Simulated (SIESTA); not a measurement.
# Input and output of a self-consistent single point for As (P-1, 2 atoms in the cell) (SIESTA)

Method of the run: GGA PBE, numerical atomic orbitals DZP, PseudoDojo PBE standard norm-conserving potentials (rewritten from UPF to PSML) (SIESTA).

This input was run:

```
# files in the folder: As.psml (PseudoDojo PBE standard)
SystemName  As
SystemLabel as

NumberOfAtoms                2
NumberOfSpecies              1
%block ChemicalSpeciesLabel
  1 33 As
%endblock ChemicalSpeciesLabel
LatticeConstant              4.292047 Ang
%block LatticeVectors
     0.437415993    0.252542202    0.863069999
    -0.437415993    0.252542202    0.863069999
     0.000000000   -0.505084404    0.863069999
%endblock LatticeVectors
AtomicCoordinatesFormat      Bohr
%block AtomicCoordinatesAndAtomicSpecies
    -0.034328423   -0.026394621    4.678221900  1
     0.034328423    0.026394621   16.322325310  1
%endblock AtomicCoordinatesAndAtomicSpecies

XC.functional                GGA
XC.authors                   PBE
PAO.BasisSize                DZP
PAO.EnergyShift              0.01 Ry
MeshCutoff                   300 Ry
%block kgrid.MonkhorstPack
    7   0   0  0.0
    0   7   0  0.0
    0   0   7  0.0
%endblock kgrid.MonkhorstPack
OccupationFunction           FD
ElectronicTemperature        1160.45 K

MaxSCFIterations             150
SCF.Mixer.Method             Pulay
SCF.Mixer.Weight             0.1
SCF.Mixer.History            8
SCF.DM.Tolerance             1.0E-04
Diag.ParallelOverK           true
WriteForces                  true
```

Log, with long lists cut:

```
reinit: Reading from file input.fdf

reinit: System Name: As
reinit: System Label: as

coor:   Atomic-coordinates input format  =     Cartesian coordinates
coor:                                            (in Bohr units)

siesta: Atomic coordinates (Bohr) and species
siesta:     -0.03433  -0.02639   4.67822  1        1
siesta:      0.03433   0.02639  16.32233  1        2

siesta: System type = bulk

initatomlists: Number of atoms, orbitals, and projectors:      2    36    36

siesta: ******************** Simulation parameters ****************************
redata: Spin configuration                          = none
redata: Time-Reversal Symmetry                      = T
redata: Number of Atomic Species                    =        1
redata: Mesh Cutoff                                 =   300.0000 Ry
redata: Net charge of the system                    =     0.0000 |e|
redata: Min. number of SCF Iter                     =        0
redata: Max. number of SCF Iter                     =      150
redata: SCF convergence failure will abort job
redata: SCF mix quantity                            = Hamiltonian
redata: Mix DM or H after convergence               =   F
redata: Recompute H after scf cycle                 =   F
redata: Mix DM in first SCF step                    =   T
redata: No kicks to SCF
redata: DM Mixing Weight for Kicks                  =     0.5000
redata: Require Harris convergence for SCF          =   F
redata: Harris energy tolerance for SCF             =     0.000100 eV
redata: Require DM convergence for SCF              =   T
redata: DM tolerance for SCF                        =     0.000100
redata: Require EDM convergence for SCF             =   F
redata: EDM tolerance for SCF                       =     0.001000 eV
redata: Require H convergence for SCF               =   T
redata: Hamiltonian tolerance for SCF               =     0.001000 eV
redata: Require (free) Energy convergence for SCF   =   F
redata: (free) Energy tolerance for SCF             =     0.000100 eV
redata: Using DFT-D3 dispersion                     =   F
redata: Using Saved Data (generic)                  =   F
redata: Method of Calculation                       = Diagonalization
redata: Electronic Temperature                      =  1160.4500 K
redata: Number of TDED substeps                     =        3
redata: Dynamics option                             = Single-point calculation
redata: Save all siesta data in one NC              =   F
redata: ***********************************************************************

%block SCF.Mixers
  Pulay
%endblock SCF.Mixers

%block SCF.Mixer.Pulay
  # Mixing method
  method pulay
  variant stable

  # Mixing options
  weight 0.1000
  weight.linear 0.1000
  history 8
%endblock SCF.Mixer.Pulay

DM_history_depth set to one: no extrapolation allowed by default for geometry relaxation
Size of DM history Fstack: 1
Total number of electrons:    30.000000
Total ionic charge:    30.000000

* ProcessorY, Blocksize:    1  37

* Orbital distribution balance (max,min):    36    36

 Kpoints in:          196 . Kpoints trimmed:          172

siesta: k-grid: Number of k-points = 172
siesta: k-points from Monkhorst-Pack grid
siesta: k-cutoff (effective) =    13.142 Ang
siesta: k-point supercell and displacements
siesta: k-grid:     7     0     0      0.000
siesta: k-grid:     0     7     0      0.000
siesta: k-grid:     0     0     7      0.000

diag: Algorithm                                     = D&C
diag: Parallel over k                               =   F
diag: Use parallel 2D distribution                  =   F
diag: Parallel block-size                           = 37
diag: Parallel distribution                         =     1 x     1
diag: Used triangular part                          = Lower
diag: Absolute tolerance                            =  0.100E-15
diag: Orthogonalization factor                      =  0.100E-05
diag: Memory factor                                 =  1.0000

superc: Internal auxiliary supercell:     5 x     5 x     5  =     125
superc: Number of atoms, orbitals, and projectors:    250   4500   4500

                        Single-point calculation

superc: Internal auxiliary supercell:     5 x     5 x     5  =     125
superc: Number of atoms, orbitals, and projectors:    250   4500   4500

outcell: Unit cell vectors (Ang):
        1.877410    1.083923    3.704337
       -1.877410    1.083923    3.704337
        0.000000   -2.167846    3.704337

outcell: Cell vector modules (Ang)   :    4.292047    4.292047    4.292047
outcell: Cell angles (23,13,12) (deg):     51.8782     51.8782     51.8783
outcell: Cell volume (Ang**3)        :     45.2292
new_DM -- step:     1
Initializing Density Matrix...

Attempting to read DM from file... Failed...
DM filled with atomic data:

InitMesh: MESH = 40 x 40 x 40 = 64000
InitMesh: Mesh cutoff (required, used) =   300.000   322.256 Ry

stepf: Fermi-Dirac step function

        iscf     Eharris(eV)        E_KS(eV)     FreeEng(eV)     dDmax    Ef(eV) dHmax(eV)
   scf:    1    -5771.036682    -5769.630867    -5769.636456  0.553639 -2.799371  1.845270
   scf:    2    -5769.704840    -5769.668532    -5769.674224  0.007629 -2.841647  1.596321
   scf:    3    -5769.796010    -5769.752931    -5769.759838  0.042680 -3.075945  0.194891
   scf:    4    -5769.755250    -5769.754769    -5769.761410  0.017326 -3.090053  0.072989
   scf:    5    -5769.755158    -5769.754979    -5769.761660  0.002743 -3.087179  0.029164
   scf:    6    -5769.755035    -5769.755022    -5769.761738  0.002613 -3.080353  0.000500
   scf:    7    -5769.755032    -5769.755027    -5769.761736  0.000229 -3.080088  0.002929
   scf:    8    -5769.755019    -5769.755023    -5769.761738  0.000191 -3.080211  0.000179
   scf:    9    -5769.755023    -5769.755023    -5769.761738  0.000012 -3.080212  0.000021

SCF Convergence by DM+H criterion
max |DM_out - DM_in|         :     0.0000119310
max |H_out - H_in|      (eV) :     0.0000205640
SCF cycle converged after 9 iterations

Using DM_out to compute the final energy and forces

siesta: E_KS(eV) =            -5769.7550

siesta: E_KS - E_eggbox =     -5769.7550

siesta: Atomic forces (eV/Ang):
     1    0.283064    0.217928    1.540101
     2   -0.283064   -0.217928   -1.540101
   Tot    0.000000   -0.000000    0.000000
   Max    1.540101
   Res    0.912785    sqrt( Sum f_i^2 / 3N )
   Max    1.540101    constrained

Stress tensor Voigt[x,y,z,yz,xz,xy] (kbar):      -74.77      -90.71      -42.57       -9.67      -12.51       10.54
(Free)E + p*V (eV/cell)    -5767.8041
Target enthalpy (eV/cell)    -5769.7617

siesta: Program's energy decomposition (eV):
siesta: Ebs     =      -882.050904
siesta: Eions   =      5970.801903
siesta: Ena     =       178.855644
siesta: Ekin    =      4157.183048
siesta: Enl     =     -2851.164180
siesta: Eso     =         0.000000
siesta: Edftu   =         0.000000
siesta: DEna    =         9.558738
siesta: DUscf   =         0.235102
siesta: DUext   =         0.000000
siesta: Ex      =     -1227.389947
siesta: Ec      =       -66.231526
siesta: Exc     =     -1293.621472
siesta: Eharris =     -5769.755023
siesta: Etot    =     -5769.755023
siesta: FreeEng =     -5769.761738

siesta: Atomic forces (eV/Ang):
siesta:      1    0.283064    0.217928    1.540101
siesta:      2   -0.283064   -0.217928   -1.540101
siesta: ----------------------------------------
siesta:    Tot    0.000000   -0.000000    0.000000

siesta: Stress tensor (static) (eV/Ang**3):
siesta:    -0.046667    0.006577   -0.007809
siesta:     0.006577   -0.056616   -0.006034
siesta:    -0.007809   -0.006034   -0.026568

siesta: Cell volume =         45.229241 Ang**3

siesta: Pressure (static):
siesta:                Solid            Molecule  Units
siesta:           0.00047142          0.00123446  Ry/Bohr**3
siesta:           0.04328355          0.11334263  eV/Ang**3
siesta:          69.34789469        181.59491134  kBar
```

The run converged in 9 iterations.

The starting cell comes from a database of computed structures (which also holds hypothetical and non-ambient phases and stackings), without a prior relaxation at this level. Its atoms were displaced at random from the sites of space group no. 166. Values carry the incompleteness of an atom-centred basis. With a pressure of about 7 GPa the cell is away from its equilibrium volume at this level. Forces in this geometry exceed 1 eV/Å.
